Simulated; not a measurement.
Take NiSi2 (space group Fm-3m, No. 225; non-magnetic) as the base.

```yaml
crystal:
  lattice:
    - [0.00000, 2.69495, 2.69495]
    - [2.69495, 0.00000, 2.69495]
    - [2.69495, 2.69495, 0.00000]
  atoms:
    - { symbol: Ni, position: [0.00000, 0.00000, 0.00000] }
    - { symbol: Si, position: [0.25000, 0.25000, 0.25000] }
    - { symbol: Si, position: [0.75000, 0.75000, 0.75000] }
```

The other end (x = 1) is CdSi2 in the fluorite structure (space group Fm-3m, No. 225; a hypothetical phase, not in the database extracts checked): 20.45 Å³/atom, gap zero; this end may not be an ambient phase.

Level of theory: PBEsol (plane waves to 420 eV, PAW, scalar-relativistic without spin-orbit coupling).

For the base:

The shortest interatomic distance is 2.334 Å.

Modification: a fraction x = 0.25 of the Ni sites is given to Cd, ordered in a cell of 12 atoms (starting symmetry C2/m) and fully relaxed.

Tabulated Pauling electronegativity and covalent radius: Ni 1.91, 1.24 Å; Cd 1.69, 1.44 Å.

Starting cell:

```
CELL_PARAMETERS angstrom
      0.00000    -2.81676    -2.81676
     -2.81676    -2.81676     5.63352
     -5.63352     2.81676    -2.81676
ATOMIC_POSITIONS crystal
  Ni 0.00000 0.00000 0.00000
  Ni 0.50000 0.00000 0.50000
  Ni 0.75000 0.50000 0.25000
  Cd 0.25000 0.50000 0.75000
  Si 0.43750 0.87500 0.81250
  Si 0.93750 0.87500 0.31250
  Si 0.18750 0.37500 0.06250
  Si 0.68750 0.37500 0.56250
  Si 0.31250 0.62500 0.43750
  Si 0.81250 0.62500 0.93750
  Si 0.06250 0.12500 0.68750
  Si 0.56250 0.12500 0.18750
```

**Question.** How does this affect the shortest interatomic distance?

**Answer.** The shortest interatomic distance decreases by 0.009 Å (2.334 Å → 2.325 Å).

**Question.** What happens to the mixing energy?

**Answer.** The mixing energy comes out as +0.03 eV/atom (to 0.01 eV only: unlike meshes or grids) (against an end that may be hypothetical).

These are small ordered cells, not random alloys; other orderings at the same x differ. No phonon test of stability was made. Starting moments died away, wholly or in part, for x(Cd) = 0.25, 12 atoms, C2/m and the base; another magnetic solution may exist. The final runs are not spin-polarised.

The program is a quantum-chemistry and plane-wave code.
